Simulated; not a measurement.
Start of a relaxation of (ZnTe)1/(CdTe)3 zinc blende (001) superlattice on ZnTe:

```xyz
8
Lattice="4.3699 0.0000 0.0000 0.0000 4.3699 0.0000 0.0000 0.0000 13.4820" Properties=species:S:1:pos:R:3 pbc="T T T"
Zn     0.0000     0.0000     0.0000
Te     2.1850     0.0000     1.5450
Cd     2.1850     2.1850     3.2770
Te     0.0000     2.1850     5.0090
Cd     0.0000     0.0000     6.7410
Te     2.1850     0.0000     8.4730
Cd     2.1850     2.1850    10.2050
Te     0.0000     2.1850    11.9370
```

These are PBE (plane waves to 420 eV, PAW) values and carry that method's errors. Scalar-relativistic, without spin–orbit coupling. Its k-point mesh 6×6×2, Fermi–Dirac width 0.01 eV.

Held fixed: cell quantities a, b, angles; free forces relaxed under 0.02 eV/Å.

### Question
What does it relax into, and how much energy is released?

### Answer
The energy falls by 0.051 eV, and the end has space group P-4m2, which the start had and the run cannot lower.

```xyz
8
Lattice="4.3699 0.0000 0.0000 0.0000 4.3699 0.0000 0.0000 0.0000 13.8280" Properties=species:S:1:pos:R:3 pbc="T T T"
Zn     0.0000     0.0000     0.0000
Te     2.1850     0.0000     1.5345
Cd     2.1850     2.1850     3.3350
Te     0.0000     2.1850     5.1240
Cd     0.0000     0.0000     6.9140
Te     2.1850     0.0000     8.7039
Cd     2.1850     2.1850    10.4930
Te     0.0000     2.1850    12.2934
```
